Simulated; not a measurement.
Starting geometry of a relaxation of a model of amorphous Si$_{20}$Sn$_{5}$O$_{45}$, as a machine-learned potential (CHGNet) left it. It is a model cell: composition and starting density were chosen by hand, and all elements were melted together.

```xyz
70
Lattice="10.2400 0.0000 0.0000 0.0000 10.2400 0.0000 0.0000 0.0000 10.2400" Properties=species:S:1:pos:R:3 pbc="T T T"
Si     6.2134     8.5160     0.8443
Si     2.4154     3.6376     5.3732
Si     2.4660     6.6653     1.9349
Si     6.7420     5.8913     2.2034
Si     3.5681     9.6969     1.7669
Si     0.3535     7.8567     7.8751
Si     8.7953     3.7469     7.2933
Si     4.7503     9.9371     6.9820
Si     0.0467     5.5909     5.6272
Si     4.9116     7.3964     8.4521
Si     6.7699     1.8677     8.2580
Si     2.3671     5.9890     9.2423
Si     4.4186     5.4980     4.1311
Si     5.9520     7.4816     5.7780
Si     8.1693     1.1806     3.1302
Si     0.5983     2.7212     3.0572
Si     1.4548     3.0841     8.1895
Si     8.4897     0.3350     0.2046
Si     9.9313     5.8076     2.7936
Si     1.2816     1.0924     0.3718
Sn     2.0026     9.3386     5.3089
Sn     5.8055     3.0381     0.9647
Sn     4.9214     1.5165     4.3769
Sn     8.5064     9.0352     5.4728
Sn     8.4271     6.4563     9.5755
O      7.8609     0.9597     9.0923
O      1.5414     4.9888     5.4239
O      9.1846     4.4158     5.8335
O      1.7624     1.9375     9.2987
O      8.3955     5.8814     2.2709
O      7.6020     2.6484     7.0789
O      6.8110     1.9735     3.5339
O     10.1312     0.2514     0.0953
O      1.7362     4.5659     8.8056
O      0.1959     6.6024     6.8423
O      8.3698     4.9018     8.3032
O      8.1682     1.3221     1.4679
O      3.4626     0.2987     6.2002
O      4.2698     8.8704     8.1216
O      2.8421     5.9064     0.5544
O      9.9392     6.4470     4.2918
O      3.0585     8.1633     2.0380
O      2.3905     2.9130     6.8367
O      9.0882     8.1090     8.4212
O      5.8802     5.2064     3.4410
O      5.9505     2.8779     9.2008
O      0.9628     9.1356     7.0858
O      5.7368     7.5609     9.8396
O      5.6899     0.8812     7.5291
O      0.8211     6.6920     2.0016
O      5.0766     9.6536     1.0865
O      8.2364     9.8780     3.6093
O      1.1042     2.1004     1.6451
O      3.1942     5.7815     3.0969
O      6.3183     7.4779     2.1000
O      1.3263     7.2364     9.0697
O      5.6559     9.1154     5.8590
O      6.3621     5.0336     0.8840
O      3.7431     6.2711     8.4128
O      0.1936     4.2691     2.7715
O     10.1352     2.9335     7.7873
O      4.6211     6.8007     5.0872
O      7.6863     9.1618     0.5250
O      3.6877     0.2554     3.1628
O      3.9451     4.1646     4.9976
O      6.0016     6.9504     7.3312
O      7.3676     7.3201     5.0534
O      2.5053     0.0767     0.6980
O      1.8283     2.6784     4.1706
O      9.5553     1.9328     3.6496
```

Computed with PBE, scalar-relativistic without spin-orbit coupling (plane waves to 420 eV, PAW). Sampling: the zone centre alone; Fermi-Dirac width 0.02 eV; no spin polarisation. The cell may change its volume and shape.

Cut-offs for bonds: Si-Si 2.60 Å, Si-Sn 2.75 Å, Si-O 1.90 Å, Sn-Sn 3.06 Å, Sn-O 2.46 Å, O-O 1.58 Å. Two cations that share two anions don't count as bonded, nor two that share one unless they lie closer than Si-Si 2.38 Å, Si-Sn 2.68 Å, Sn-Sn 2.97 Å.

Problem. What does the relaxation do?

Solution. The energy falls by 29 meV/atom in 27 steps, and the largest force component goes from 0.54 to 0.026 eV/Å. The run converged. The volume changes by +4.3 %, to 1120.4 Å³ (the energy change holds a step of up to some meV/atom where a fresh plane-wave basis is taken at the new cell). Stress components of up to 0.1 GPa stay. Mean coordination at one set of cut-offs (metal atoms count anions alone where O, N, F or Cl are present): Si 4.00 to 4.00, Sn 2.00 to 2.40, O 2.00 to 2.04.

Problem. Which 12 atoms move most, and how (Å, apart from the cell's own change and a common shift)?

Solution. 
```csv
atom,dx,dy,dz
O52,-1.00,0.70,0.05
O32,-0.18,0.52,-0.85
O36,0.49,-0.20,0.64
Sn24,-0.34,0.61,-0.18
O28,-0.17,0.38,0.56
O35,0.33,0.39,-0.42
Sn22,-0.65,0.06,-0.02
O46,0.08,-0.49,0.40
Sn21,-0.40,0.34,0.32
Si15,-0.28,0.36,-0.38
O31,-0.07,0.21,0.42
O47,0.20,0.07,0.40
```
